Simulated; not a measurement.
Given:

```
CELL_PARAMETERS angstrom
      3.17517     0.00000     0.00000
      0.00000     3.17517     0.00000
      1.58759    -1.58759     2.13338
ATOMIC_POSITIONS crystal
  C  0.25000 0.25000 0.50000
  Si 0.00000 0.00000 0.00000
```

No spin polarisation.

Method: Kohn–Sham DFT with the r2SCAN functional, run with PAW and 500 eV plane waves, spin-orbit coupling left out, earlier PAW set. Γ-centred 13×13×13 mesh, Fermi–Dirac width 0.05 eV.

Task: Predict the electron mass, space group and gap character.

Result: The electron mass is 0.60 mₑ along k, 0.24 mₑ across (at M), the space group is I-4m2 (No. 119) and the gap character comes out as indirect, Γ → M.

The cells carry an imposed strain or load. Effective masses come from finite differences of ±0.01 Å⁻¹. Along k means along the line from Γ to the band edge. Stability against distortions was not tested. The cell was made from SiC in the zinc blende structure (space group F-43m, No. 216) by this change: biaxial strain +3.07 %, plane normal [001], relaxed out of plane.
